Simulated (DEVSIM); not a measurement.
System: TiN/AlN/p-In0.53Ga0.47As capacitor, at 300 K.

Layer 1 from the left is AlN, thickness (nm) 5.60. Layer 2 from the left is In0.53Ga0.47As, thickness (nm) 4600, Na (cm⁻³) 1.5e16.

Metal gate on the left, work function 4.7 eV. Fixed charge at the semiconductor interface 0 cm⁻² (in units of +e); interface traps 1e11 cm⁻² eV⁻¹, uniform in energy, neutral level at 0.7 of the gap above the valence band.

The device is made up for the run: typed textbook-type constants, with dimensions and the other settings drawn at random. Values at 300 K.

AlN: gap (eV) 6.1, affinity (eV) 1.9, permittivity 8.5. In0.53Ga0.47As: gap (eV) 0.74, affinity (eV) 4.51, permittivity 13.9, Nc (cm⁻³) 2.1e17, Nv (cm⁻³) 7.7e18.

Model (solved in DEVSIM): 1D Poisson equation in equilibrium, Boltzmann statistics, complete ionisation; no quantum confinement or tunnelling. Metal contacts follow the ideal Schottky-Mott rule: no Fermi-level pinning, no interface dipoles.

Problem. What does the simulation give for the minimum of the low-frequency capacitance?

Solution. minimum of the low-frequency capacitance 0.0751 μF/cm².
